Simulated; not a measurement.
Starting structure for Au on the 1x1 (110) surface of bcc Mo, one in a 2x2 cell, started at the site 'bridge Mo-Mo (span 3.2 Å)'.

```yaml
crystal:
  lattice:
    - [5.47470, 0.00000, 0.00000]
    - [-1.82490, 5.16159, 0.00000]
    - [0.00000, 0.00000, 26.00000]
  atoms:
    - { symbol: Mo, position: [0.25000, 0.25000, 0.37429] }
    - { symbol: Mo, position: [0.25000, 0.75000, 0.37429] }
    - { symbol: Mo, position: [0.75000, 0.25000, 0.37429] }
    - { symbol: Mo, position: [0.75000, 0.75000, 0.37429] }
    - { symbol: Mo, position: [0.00000, 0.00000, 0.45665] }
    - { symbol: Mo, position: [0.00000, 0.50000, 0.45665] }
    - { symbol: Mo, position: [0.50000, 0.00000, 0.45665] }
    - { symbol: Mo, position: [0.50000, 0.50000, 0.45665] }
    - { symbol: Mo, position: [0.25000, 0.25000, 0.54335] }
    - { symbol: Mo, position: [0.25000, 0.75000, 0.54335] }
    - { symbol: Mo, position: [0.75000, 0.25000, 0.54335] }
    - { symbol: Mo, position: [0.75000, 0.75000, 0.54335] }
    - { symbol: Mo, position: [0.00000, 0.00000, 0.62571] }
    - { symbol: Mo, position: [0.00000, 0.50000, 0.62571] }
    - { symbol: Mo, position: [0.50000, 0.00000, 0.62571] }
    - { symbol: Mo, position: [0.50000, 0.50000, 0.62571] }
    - { symbol: Au, position: [0.25000, 0.25000, 0.72264] }
```

Level of theory: PBE (plane waves to 420 eV, PAW).

Model: 17-atom slab, 6.5 Å thick at the start under the adsorbate (thin: gaps and levels are the slab's own), 6x6x1 mesh, Fermi-Dirac 0.1 eV, dipole correction, 8 atoms held, the rest relaxed; start symmetry kept, larger cells not searched; no spin, no spin-orbit, no U, no dispersion correction. Held atoms (counted from 1): 1, 2, 3, 4, 5, 6, 7, 8.

Which atoms move most when this structure relaxes, how far, and what energy is gained?

the energy falls by 0.39 eV. At the end it is bonded to 4 Mo. In PBE it is, or lies within 0.03 eV of, the lowest of the starts that converged. Moves over a fifth of the largest (Å, atoms counted from 1):

```json
[
 {"atom": "Au17", "Δx": "0.00", "Δy": "0.00", "Δz": "-0.38"}
]
```

Path of the relaxation:

| step | E − E_final (eV) | largest force component (eV/Å) |
|---|---|---|
| 1 | 0.388 | 1.700 |
| 2 | 0.080 | 0.827 |
| 3 | 0.013 | 0.343 |
| 4 | 0.005 | 0.212 |
| 5 | 0.001 | 0.093 |
| 6 | 0.000 | 0.048 |
| 7 | 0.000 | 0.002 |
